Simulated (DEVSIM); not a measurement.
System: Schottky contact on n-type CdTe, at 300 K.

```tsv
layer (left to right)	material	thickness (μm)	Nd (cm⁻³)	τn (s)	τp (s)
1	CdTe	11.0	7.6e16	3.5e-8	3.5e-8
```

Left contact: Schottky, work function 4.91 eV, emission velocity 4.4e6 cm/s. Right contact: ohmic. Voltage is applied to the left contact. Recombination: SRH at mid-gap. Mobility is constant in doping.

This is a model device: material constants are rounded textbook-type values typed into the input, and sizes, dopings and lifetimes were drawn at random. Values at 300 K.

```csv
parameter,CdTe
gap (eV),1.5
affinity (eV),4.28
permittivity,10.2
Nc (cm⁻³),8e17
Nv (cm⁻³),1.8e19
μn (cm²/Vs),1000
μp (cm²/Vs),80
```

DEVSIM, 1D drift-diffusion, Boltzmann statistics, complete ionisation; no tunnelling, impact ionisation, image-force lowering or self-heating. Metal contacts follow the ideal Schottky-Mott rule: no Fermi-level pinning, no interface dipoles.

**Question.** Tabulate band edges, carrier densities and field at -5.0 V on the left contact.

**Answer.** Energies count from the Fermi level of the right contact; mesh points crowd at the junctions.

```tsv
x (μm)	Ec (eV)	Ev (eV)	n (cm⁻³)	p (cm⁻³)	field (V/cm)
0.000	5.630	4.130	240000	44000	-390000
0.01515	5.060	3.560	250000	< 1e2	-370000
0.03729	4.282	2.782	270000	< 1e2	-340000
0.07587	3.084	1.584	320000	< 1e2	-280000
0.1598	1.172	-0.328	550000	< 1e2	-170000
0.2754	0.092	-1.408	2.3e16	< 1e2	-19000
0.4637	0.061	-1.439	7.6e16	< 1e2	≈ 0
0.8734	0.061	-1.439	7.6e16	< 1e2	≈ 0
1.438	0.061	-1.439	7.6e16	< 1e2	≈ 0
2.356	0.061	-1.439	7.6e16	< 1e2	≈ 0
3.698	0.061	-1.439	7.6e16	< 1e2	≈ 0
6.695	0.061	-1.439	7.6e16	< 1e2	≈ 0
8.256	0.061	-1.439	7.6e16	< 1e2	≈ 0
9.324	0.061	-1.439	7.6e16	< 1e2	≈ 0
10.14	0.061	-1.439	7.6e16	< 1e2	≈ 0
10.46	0.061	-1.439	7.6e16	< 1e2	≈ 0
10.68	0.061	-1.439	7.6e16	< 1e2	≈ 0
10.81	0.061	-1.439	7.6e16	< 1e2	≈ 0
10.91	0.061	-1.439	7.6e16	< 1e2	≈ 0
10.95	0.061	-1.439	7.6e16	< 1e2	≈ 0
10.98	0.061	-1.439	7.6e16	< 1e2	≈ 0
11.00	0.061	-1.439	7.6e16	< 1e2	≈ 0
```
